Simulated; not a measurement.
# HgI2 (P4₂/nmc, No. 137, 24 atoms in the cell; start mp-568742)

Computed with PBE-D3(BJ) (plane waves, PAW).

Run with plane-wave cutoff 500 eV, 6×6×4 k mesh (along the axes of the cell as run), Fermi–Dirac smearing 0.05 eV, scalar-relativistic PAW data made under PBE.

Cell (relaxed at this level):

Space group P4₂/nmc, origin choice 1 (No. 137); a = b = 8.846 Å, c = 12.283 Å, α = β = γ = 90.00°

| atom | site | symmetry | x | y | z |
|---|---|---|---|---|---|
| Hg | 8g | .m. | 0.0000 | 0.2516 | 0.3724 |
| I | 4c | 2mm. | 0.0000 | 0.0000 | 0.2300 |
| I | 4d | 2mm. | 0.0000 | 0.5000 | 0.2260 |
| I | 8f | ..2 | 0.2336 | 0.2336 | 0.0000 |

```json
{
  "band_gap": "1.22 eV (on the SCF k mesh)"
}
```

Note: the relaxation could not lower the start's symmetry, so the cell can be a saddle point above a distorted one.

Spin–orbit coupling is not included; with these elements it can move the gap by several tenths of an eV or more.

Static lattice: no zero-point or thermal effects.

The result took very roughly 100 core-minutes.

A start named mp-… is a Materials Project structure, which need not be a measured phase.
